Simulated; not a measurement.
**Dislocation cores: Li (bcc), 1/2<111> screw dipole**

These are PBE (plane waves to 420 eV, PAW) values and carry that method's errors.

Two lines of opposite Burgers vector (2.975 Å) along the third cell vector, in a periodic array with alternating signs; 96 atoms, 1 lattice period(s) along the line, lines started 18.233 Å apart from the isotropic elastic field, cell sheared by the plastic strain and held. Neutral cell; one period admits no reconstruction along the line. Start: easy core. k-points: Γ-centred 1×1×13 mesh; occupations: Fermi-Dirac, 0.10 eV; spin polarisation not allowed. Spin-orbit coupling is left out.

Only a few starting structures were tried, so a lower one may exist.

```
Item                                                                                                                                                 Value
---------------------------------------------------------------------------------------  -----------------------------------------------------------------
energy over the perfect cell per length of line (core and elastic energy of this array)                                                         0.037 eV/Å
distance between the nearest two lines after relaxation                                                                                             15.4 Å
pressure of the held cell                                                                                                                         0.00 GPa
place of the lines against their start                                                                                                        within 1.6 Å
number of neighbours within 3.528 Å                                                      11 for 4 atoms, 12 for 41 atoms, 13 for 30 atoms, 14 for 21 atoms
mean Li-Li distance (least to greatest)                                                                                           3.129 Å (2.921 to 3.527)
```
